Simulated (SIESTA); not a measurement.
A relaxation of cell and atoms of TlSbS₂ (P-1, 8 atoms in the cell) with SIESTA.

Computed with SIESTA 5.4.2 with GGA PBEsol, numerical atomic orbitals DZP, PseudoDojo PBEsol standard norm-conserving potentials (rewritten from UPF to PSML).

```yaml
crystal:
  lattice:
    - [6.43032, 0.00000, 0.00000]
    - [0.13669, 6.55663, 0.00000]
    - [2.52178, 2.84341, 6.01819]
  atoms:
    - { symbol: Tl, position: [0.87064, 0.61402, 0.74368] }
    - { symbol: Tl, position: [0.12936, 0.38598, 0.25632] }
    - { symbol: Sb, position: [0.40930, 0.08577, 0.75110] }
    - { symbol: Sb, position: [0.59070, 0.91423, 0.24890] }
    - { symbol: S, position: [0.78230, 0.09192, 0.79031] }
    - { symbol: S, position: [0.21770, 0.90808, 0.20969] }
    - { symbol: S, position: [0.37114, 0.72112, 0.73003] }
    - { symbol: S, position: [0.62886, 0.27888, 0.26997] }
```

Reference input (self-consistent single point, DFT, GGA PBEsol, numerical atomic orbitals DZP, PseudoDojo PBEsol standard norm-conserving potentials (rewritten from UPF to PSML)): XC.functional = GGA; XC.authors = PBEsol; potentials = PseudoDojo PBEsol standard; PAO.BasisSize = DZP; PAO.EnergyShift = 0.01 Ry; MeshCutoff = 300 Ry; kgrid.MonkhorstPack = 2 2 2; OccupationFunction = FD; ElectronicTemperature = 10 meV; MaxSCFIterations = 150; SCF.Mixer.Method = Broyden; SCF.Mixer.Weight = 0.2. This run's input differs from it in these lines:

```diff
@@ -48,2 +48,7 @@
 Diag.ParallelOverK           true
+MD.TypeOfRun                 CG
+MD.Steps                     40
+MD.MaxForceTol               0.02 eV/Ang
+MD.VariableCell              true
+MD.MaxStressTol              0.05 GPa
 WriteForces                  true
```

The program printed (abridged):

```
        iscf     Eharris(eV)        E_KS(eV)     FreeEng(eV)     dDmax    Ef(eV) dHmax(eV)
   scf:    1    -9443.648753    -9435.389729    -9435.389729  0.702559 -3.539557  6.175962
   scf:    2    -9439.440180    -9437.700061    -9437.700061  0.062522 -3.654544  3.338534
   scf:    3    -9438.644237    -9438.366448    -9438.366448  0.060612 -3.767246  1.085768
   scf:    4    -9438.479705    -9438.443850    -9438.443850  0.034756 -4.204525  0.355365
   scf:    5    -9438.442657    -9438.448324    -9438.448324  0.007979 -3.871381  0.115496
   [... 2 lines left out ...]
   scf:    8    -9438.450966    -9438.450936    -9438.450936  0.000445 -3.895766  0.005257
   scf:    9    -9438.450938    -9438.450938    -9438.450938  0.000168 -3.899357  0.002404
   scf:   10    -9438.450941    -9438.450940    -9438.450940  0.000130 -3.898816  0.000577
   scf:   11    -9438.450940    -9438.450940    -9438.450940  0.000054 -3.899013  0.000406
SCF Convergence by DM+H criterion
max |DM_out - DM_in|         :     0.0000537273
max |H_out - H_in|      (eV) :     0.0004062000
SCF cycle converged after 11 iterations

Using DM_out to compute the final energy and forces

siesta: E_KS(eV) =            -9438.4509

siesta: E_KS - E_eggbox =     -9438.4509

siesta: Atomic forces (eV/Ang):
     1    0.016416    0.026301    0.002639
   [... lines left out ...]
siesta: Pressure (static):        -26.21059831  kBar
siesta: Pressure (total):        -26.21059831  kBar
No target stress found, assuming hydrostatic MD.TargetPressure.
Target stress (kBar)
   [... relaxation steps left out, up to the last geometry ...]
outcell: Cell volume (Ang**3)        :    199.5603
        iscf     Eharris(eV)        E_KS(eV)     FreeEng(eV)     dDmax    Ef(eV) dHmax(eV)
siesta: Pressure (static):          4.27250528  kBar
siesta: Pressure (total):          4.27250528  kBar
outcell: Cell volume (Ang**3)        :    199.5603
siesta: FreeEng =     -9439.122069
   [... lines left out ...]
siesta:      7   -0.047535   -0.106162   -0.010631
siesta:      8    0.047526    0.106129    0.010617
siesta: ----------------------------------------
siesta:    Tot    0.000008    0.000003    0.000009

siesta: Stress tensor (static) (eV/Ang**3):
siesta:    -0.002011   -0.000326    0.000163
siesta:    -0.000327   -0.003121    0.000120
siesta:     0.000163    0.000120   -0.002868

siesta: Constrained stress tensor (static) (eV/Ang**3):
siesta:    -0.002011   -0.000327    0.000163
siesta:    -0.000327   -0.003121    0.000120
siesta:     0.000163    0.000120   -0.002868

siesta: Cell volume =        199.560304 Ang**3

siesta: Pressure (static):
siesta:                Solid            Molecule  Units
siesta:           0.00002904          0.00004247  Ry/Bohr**3
siesta:           0.00266669          0.00389968  eV/Ang**3
siesta:           4.27250528          6.24797847  kBar
```

The relaxation ended unconverged at its limit of 40 steps, with forces and stress still above their thresholds.

The starting cell comes from a database of computed structures (which also holds hypothetical and non-ambient phases and stackings), without a prior relaxation at this level. Its lattice was rescaled by a random factor within 2.5 % of one. Values carry the incompleteness of an atom-centred basis.

Cost on one core of a shared machine: roughly 10 min.
